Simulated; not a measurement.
**MoTe2 under a change: Se on a Te site**

Take an 18-atom supercell of MoTe$_{2}$ in the 2H-MoS2 type structure (space group P6_3/mmc, No. 194; a = 3.4966 Å, c = 13.6958 Å; layered, stacked along the Cartesian z axis) at its relaxed geometry as the base.

One thing is altered: one Te atom is replaced by Se, atoms relaxed at fixed cell, starting from a slightly rattled geometry.

Calculations: PBE-D3(BJ) (PAW; 420 eV plane waves; no SOC). k-mesh 5×5×5 (Γ-centred); smearing 0.01 eV (Fermi–Dirac).

The pressure goes from zero to -0.7 GPa and the gap of the supercell is nearly the same (0.59 eV against 0.60 eV). The total moment of the cell amounts to 0.0 μB and the largest displacement of a host atom from its site in the perfect cell amounts to 0.08 Å. The mean distance from the defect site to its nearest host atoms falls by 0.173 Å to 2.54 Å.

Final structure:

```yaml
crystal:
  lattice:
    - [5.24492, -3.02815, 0.00000]
    - [0.00000, 6.05631, 0.00000]
    - [-1.74831, -3.02815, 13.69583]
  atoms:
    - { symbol: Mo, position: [0.25017, 0.83347, 0.75102] }
    - { symbol: Mo, position: [0.91647, 0.16613, 0.75029] }
    - { symbol: Mo, position: [0.58344, 0.50019, 0.75129] }
    - { symbol: Mo, position: [0.40776, 0.49863, 0.24732] }
    - { symbol: Mo, position: [0.08394, 0.82209, 0.24733] }
    - { symbol: Mo, position: [0.76040, 0.17471, 0.24733] }
    - { symbol: Se, position: [0.04452, 0.41956, 0.12904] }
    - { symbol: Te, position: [0.70684, 0.74416, 0.11592] }
    - { symbol: Te, position: [0.37351, 0.07756, 0.11600] }
    - { symbol: Te, position: [0.53896, 0.74414, 0.61818] }
    - { symbol: Te, position: [0.20640, 0.07860, 0.61816] }
    - { symbol: Te, position: [0.87200, 0.41166, 0.61818] }
    - { symbol: Te, position: [0.62899, 0.92330, 0.88369] }
    - { symbol: Te, position: [0.29288, 0.25502, 0.88371] }
    - { symbol: Te, position: [0.96122, 0.58720, 0.88366] }
    - { symbol: Te, position: [0.12979, 0.59005, 0.38473] }
    - { symbol: Te, position: [0.79442, 0.91922, 0.37845] }
    - { symbol: Te, position: [0.46103, 0.25248, 0.37832] }
```

Other magnetic orders, which the real material may have, were not ruled out. In so small a cell the defect repeats every few ångströms: this is an ordered compound, not a dilute defect. Spin-orbit coupling, missing from the scalar runs, can matter with Te. Seeded moments were not kept for Se on a Te site. The defect cell is spin-polarised and ends with 0.0 μB. The program warned that a D3 coordination switch lies within reach, so dispersion energies are less smooth here.
